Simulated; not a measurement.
We look at the energy of the reaction as written. Reaction: 53/54 cell B → cell A. A negative value means that the right-hand side lies lower. Cell A is cell B with one vacancy. The In (I4/mmm) that sets a and b for both is a PBE-relaxed tetragonal form with c/a below the fcc value; it is wider in plane than ordinary indium, whose c/a lies above the fcc value.

Cell A: a cell of composition In53, 6.90 g/cm³, strained in plane, with a, b and their angle held at those of In (I4/mmm); spin state with PBE: run without spin, k-point mesh 4×4×3.
```xyz
53
Lattice="10.3058 0.0000 0.0000 0.0000 10.3058 0.0000 0.0000 0.0000 13.7791" Properties=species:S:1:pos:R:3 pbc="T T T"
In     0.0000     0.0000     0.0000
In     1.7308     1.7308     2.3419
In     0.0000     0.0000     4.5810
In     1.7118     1.7118     6.8896
In     0.0000     0.0000     9.1981
In     1.7308     1.7308    11.4372
In     0.0000     3.4120     0.0000
In     1.6996     5.1529     2.3116
In     0.0000     3.4504     4.6332
In     1.7969     5.1529     6.8896
In     0.0000     3.4504     9.1459
In     1.6996     5.1529    11.4675
In     0.0000     6.8938     0.0000
In     1.7308     8.5750     2.3419
In     0.0000     6.8553     4.6332
In     1.7118     8.5940     6.8896
In     0.0000     6.8553     9.1459
In     1.7308     8.5750    11.4372
In     3.4120     0.0000     0.0000
In     5.1529     1.6996     2.3116
In     3.4504     0.0000     4.6332
In     5.1529     1.7969     6.8896
In     3.4504     0.0000     9.1459
In     5.1529     1.6996    11.4675
In     3.4175     3.4175     0.0000
In     5.1529     5.1529     2.2740
In     3.4867     3.4867     4.6487
In     3.4867     3.4867     9.1304
In     5.1529     5.1529    11.5051
In     3.4175     6.8883     0.0000
In     5.1529     8.6061     2.3116
In     3.4867     6.8191     4.6487
In     5.1529     8.5089     6.8896
In     3.4867     6.8191     9.1304
In     5.1529     8.6061    11.4675
In     6.8938     0.0000     0.0000
In     8.5750     1.7308     2.3419
In     6.8553     0.0000     4.6332
In     8.5940     1.7118     6.8896
In     6.8553     0.0000     9.1459
In     8.5750     1.7308    11.4372
In     6.8883     3.4175     0.0000
In     8.6061     5.1529     2.3116
In     6.8191     3.4867     4.6487
In     8.5089     5.1529     6.8896
In     6.8191     3.4867     9.1304
In     8.6061     5.1529    11.4675
In     6.8883     6.8883     0.0000
In     8.5750     8.5750     2.3419
In     6.8191     6.8191     4.6487
In     8.5940     8.5940     6.8896
In     6.8191     6.8191     9.1304
In     8.5750     8.5750    11.4372
```

Cell B: a cell of composition In54, 7.02 g/cm³, strained in plane, with a, b and their angle held at those of In (I4/mmm); spin state with PBE: run without spin, k-point mesh 4×4×3.
```
In
1.0
   10.30576     0.00000     0.00000
    0.00000    10.30576     0.00000
    0.00000     0.00000    13.80329
In
54
Direct
  0.00000   0.00000   0.00000
  0.16667   0.16667   0.16667
  0.00000   0.00000   0.33333
  0.16667   0.16667   0.50000
  0.00000   0.00000   0.66667
  0.16667   0.16667   0.83333
  0.00000   0.33333   0.00000
  0.16667   0.50000   0.16667
  0.00000   0.33333   0.33333
  0.16667   0.50000   0.50000
  0.00000   0.33333   0.66667
  0.16667   0.50000   0.83333
  0.00000   0.66667   0.00000
  0.16667   0.83333   0.16667
  0.00000   0.66667   0.33333
  0.16667   0.83333   0.50000
  0.00000   0.66667   0.66667
  0.16667   0.83333   0.83333
  0.33333   0.00000   0.00000
  0.50000   0.16667   0.16667
  0.33333   0.00000   0.33333
  0.50000   0.16667   0.50000
  0.33333   0.00000   0.66667
  0.50000   0.16667   0.83333
  0.33333   0.33333   0.00000
  0.50000   0.50000   0.16667
  0.33333   0.33333   0.33333
  0.50000   0.50000   0.50000
  0.33333   0.33333   0.66667
  0.50000   0.50000   0.83333
  0.33333   0.66667   0.00000
  0.50000   0.83333   0.16667
  0.33333   0.66667   0.33333
  0.50000   0.83333   0.50000
  0.33333   0.66667   0.66667
  0.50000   0.83333   0.83333
  0.66667   0.00000   0.00000
  0.83333   0.16667   0.16667
  0.66667   0.00000   0.33333
  0.83333   0.16667   0.50000
  0.66667   0.00000   0.66667
  0.83333   0.16667   0.83333
  0.66667   0.33333   0.00000
  0.83333   0.50000   0.16667
  0.66667   0.33333   0.33333
  0.83333   0.50000   0.50000
  0.66667   0.33333   0.66667
  0.83333   0.50000   0.83333
  0.66667   0.66667   0.00000
  0.83333   0.83333   0.16667
  0.66667   0.66667   0.33333
  0.83333   0.83333   0.50000
  0.66667   0.66667   0.66667
  0.83333   0.83333   0.83333
```

All numbers come from an electronic-structure code, plane waves with PAW, the program's default PAW set, cutoff 420 eV, 500 eV for r2SCAN. The structures are at rest with PBE, within the held lattices; other levels are single points on them. Neutral cells; Fermi-Dirac smearing of at most 0.10 eV in the solids, energies taken to zero width. The lattices are those relaxed with PBE or held as stated, so at other levels the solids can be strained, which adds to the spread. Larger cells are relaxed from a start prepared with the learned potential CHGNet, on a coarser mesh till forces fall under 0.03 eV/Å, which some starts already meet. A dispersion term (D3(BJ), or D4 for r2SCAN) was computed beside these levels and is taken off wherever the name lacks it. The PAW files were made for PBE and serve at the other functionals too. Space groups of crystals are read within 0.01 Å. Static lattices, no vibrational contributions. Cells are local rest points, mostly with their start's symmetry. The runs are scalar-relativistic, without spin-orbit coupling. Values are for these cell sizes. Cell A has symmetry P4/mmm within 0.02 Å and got no random move, so less symmetric positions, which may lie lower, weren't tried. Cell B has symmetry I4/mmm within 0.02 Å and got no random move, so less symmetric positions, which may lie lower, weren't tried.

Levels: PBE, PBE+D3(BJ), r2SCAN, r2SCAN+D4.

Question: Do the levels agree on the sign?

Answer: uphill: PBE (0.29), PBE+D3(BJ) (0.59), r2SCAN (0.30), r2SCAN+D4 (0.39) (values in eV; within 0.05 eV of zero counts as too close to call). The levels shown span 0.30 eV, from PBE (0.29) to PBE+D3(BJ) (0.59).
